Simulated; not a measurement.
SrTe: response to strain

Consider SrTe in the rock salt structure (space group Fm-3m, No. 225).

```
SrTe
1.0
    0.00000     3.30333     3.30333
    3.30333     0.00000     3.30333
    3.30333     3.30333     0.00000
Sr Te
1 1
Direct
  0.00000   0.00000   0.00000
  0.50000   0.50000   0.50000
```

Strains are applied to the cell and any free atomic positions relax.

The values are results of Kohn–Sham DFT with the PBEsol functional, run with PAW and 420 eV plane waves, no spin-orbit coupling, not measurements.

```json
[
 {"isotropic strain (%)": "-3", "band gap (eV)": "1.29"},
 {"isotropic strain (%)": "-2", "band gap (eV)": "1.39"},
 {"isotropic strain (%)": "-1.5", "band gap (eV)": "?"},
 {"isotropic strain (%)": "-0.5", "band gap (eV)": "1.53"},
 {"isotropic strain (%)": "0", "band gap (eV)": "1.57"},
 {"isotropic strain (%)": "0.5", "band gap (eV)": "1.61"},
 {"isotropic strain (%)": "1.5", "band gap (eV)": "1.69"},
 {"isotropic strain (%)": "2", "band gap (eV)": "1.72"},
 {"isotropic strain (%)": "2.5", "band gap (eV)": "1.76"}
]
```

### Question
Fit E_g = E₀ + Dε (ε in %) to the rows shown and predict the withheld row.

### Answer
Least squares on the printed values gives E₀ = 1.56 eV, D = 84.8 meV per % of strain (largest residual 0.01 eV); this predicts 1.43 eV, and the run gives 1.44 eV, in agreement.

Spin-orbit coupling, missing from the scalar runs, can matter with Te. No phonon test of stability was made.
